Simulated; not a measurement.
Start of a relaxation of (GaSb)14/(InP)4 zinc blende (111) superlattice on InP:

```
CELL_PARAMETERS angstrom
      4.21436     0.00000     0.00000
     -2.10718     3.64974     0.00000
      0.00000     0.00000    65.51078
ATOMIC_POSITIONS crystal
  Ga 0.00000 0.00000 0.00000
  Sb 0.00000 0.00000 0.04232
  Ga 0.33333 0.66667 0.05642
  Sb 0.33333 0.66667 0.09874
  Ga 0.66667 0.33333 0.11284
  Sb 0.66667 0.33333 0.15516
  Ga 0.00000 0.00000 0.16926
  Sb 0.00000 0.00000 0.21158
  Ga 0.33333 0.66667 0.22568
  Sb 0.33333 0.66667 0.26800
  Ga 0.66667 0.33333 0.28211
  Sb 0.66667 0.33333 0.32442
  Ga 0.00000 0.00000 0.33853
  Sb 0.00000 0.00000 0.38084
  Ga 0.33333 0.66667 0.39495
  Sb 0.33333 0.66667 0.43726
  Ga 0.66667 0.33333 0.45137
  Sb 0.66667 0.33333 0.49369
  Ga 0.00000 0.00000 0.50779
  Sb 0.00000 0.00000 0.55011
  Ga 0.33333 0.66667 0.56421
  Sb 0.33333 0.66667 0.60653
  Ga 0.66667 0.33333 0.62063
  Sb 0.66667 0.33333 0.66295
  Ga 0.00000 0.00000 0.67705
  Sb 0.00000 0.00000 0.71937
  Ga 0.33333 0.66667 0.73348
  Sb 0.33333 0.66667 0.77579
  In 0.66667 0.33333 0.78941
  P  0.66667 0.33333 0.82880
  In 0.00000 0.00000 0.84194
  P  0.00000 0.00000 0.88133
  In 0.33333 0.66667 0.89446
  P  0.33333 0.66667 0.93386
  In 0.66667 0.33333 0.94699
  P  0.66667 0.33333 0.98638
```

Method: PBE (plane waves to 420 eV, PAW). Spin–orbit coupling is left out. Its k-point mesh 9×9×1, Fermi–Dirac width 0.01 eV.

Held fixed: cell quantities a, b, angles; free forces relaxed under 0.02 eV/Å.

### Question
What does it relax into, and how much energy is released?

### Answer
The energy falls by 0.764 eV, and the end has space group P3m1, which the start had and the run cannot lower.

```
CELL_PARAMETERS angstrom
      4.21436     0.00000     0.00000
     -2.10718     3.64974     0.00000
      0.00000     0.00000    65.03139
ATOMIC_POSITIONS crystal
  Ga 0.00000 0.00000 0.00093
  Sb 0.00000 0.00000 0.04238
  Ga 0.33333 0.66667 0.05731
  Sb 0.33333 0.66667 0.09847
  Ga 0.66667 0.33333 0.11347
  Sb 0.66667 0.33333 0.15465
  Ga 0.00000 0.00000 0.16967
  Sb 0.00000 0.00000 0.21085
  Ga 0.33333 0.66667 0.22587
  Sb 0.33333 0.66667 0.26706
  Ga 0.66667 0.33333 0.28208
  Sb 0.66667 0.33333 0.32327
  Ga 0.00000 0.00000 0.33829
  Sb 0.00000 0.00000 0.37948
  Ga 0.33333 0.66667 0.39450
  Sb 0.33333 0.66667 0.43569
  Ga 0.66667 0.33333 0.45070
  Sb 0.66667 0.33333 0.49189
  Ga 0.00000 0.00000 0.50690
  Sb 0.00000 0.00000 0.54808
  Ga 0.33333 0.66667 0.56310
  Sb 0.33333 0.66667 0.60428
  Ga 0.66667 0.33333 0.61929
  Sb 0.66667 0.33333 0.66048
  Ga 0.00000 0.00000 0.67551
  Sb 0.00000 0.00000 0.71671
  Ga 0.33333 0.66667 0.73172
  Sb 0.33333 0.66667 0.77263
  In 0.66667 0.33333 0.79216
  P  0.66667 0.33333 0.83145
  In 0.00000 0.00000 0.84478
  P  0.00000 0.00000 0.88441
  In 0.33333 0.66667 0.89772
  P  0.33333 0.66667 0.93734
  In 0.66667 0.33333 0.95063
  P  0.66667 0.33333 0.99050
```
